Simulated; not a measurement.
The reference is Au in the fcc (Cu type) structure (space group Fm-3m, No. 225; a = 4.1579 Å; relaxed with 0.1 eV smearing). Axes: x, y, z lie along the cube axes.

The values are results of PBE, without spin-orbit coupling, not measurements.

Base values:

The pressure is 0.0 GPa and the shortest interatomic distance is 2.940 Å.

It is then changed as follows: uniaxial strain ε_zz = +2.50 %, all other strain components held at zero; the atoms relax in the strained cell.

Q: What does the calculation give for the energy relative to the base after the change?

A: The energy increases by 5.0 meV/atom.

Q: What does the calculation give for the pressure after the change?

A: The pressure (mean of the normal stresses, compression positive) goes from zero to -3.2 GPa.

Q: What does the calculation give for the shortest interatomic distance after the change?

A: The shortest interatomic distance stays 2.940 Å.

Stability against distortions was not tested.
